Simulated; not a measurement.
We consider cubic perovskite CsPbF3, described by rVV10 (plane waves, PAW).

Run with plane-wave cutoff 500 eV, scalar-relativistic PAW data made under PBE.

Computed at the level's own relaxed cell.

Predict the volume per atom and equilibrium lattice constant a.


volume per atom: 22.89 Å³/atom
equilibrium lattice constant a: 4.855 Å

Note: the volume lies 5 % above that of the published cell.

Spin–orbit coupling is not included; it can shift volumes and moduli of such heavy elements.

It cost roughly 16 core-seconds of CPU time.
